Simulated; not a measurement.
Mn$_{3}$ZnN in the anti-perovskite structure (space group Pm-3m, No. 221; ferromagnetic)

Space group Pm-3m (No. 221); a = b = c = 3.7262 Å, α = β = γ = 90.00°

| atom | site | symmetry | x | y | z |
|---|---|---|---|---|---|
| Mn | 3c | 4/mm.m | 0.0000 | 0.5000 | 0.5000 |
| Zn | 1a | m-3m | 0.0000 | 0.0000 | 0.0000 |
| N | 1b | m-3m | 0.5000 | 0.5000 | 0.5000 |

Method: PBEsol, PAW, 420 eV (without spin-orbit coupling). k-mesh 13×13×13 (Γ-centred); smearing 0.05 eV (Fermi–Dirac).

The volume per atom is 10.35 Å³ and the density is 7.84 g/cm³. The band gap is zero, the magnetic state comes out as ferromagnetic and the total energy is -3053.424 eV/atom (σ→0; compares only within this code and set-up).

The magnetic state is the one reached from the starting moments; the real material's order can differ, and small cells can't hold many antiferromagnetic ones. Whether these cells are dynamically stable was not tested.
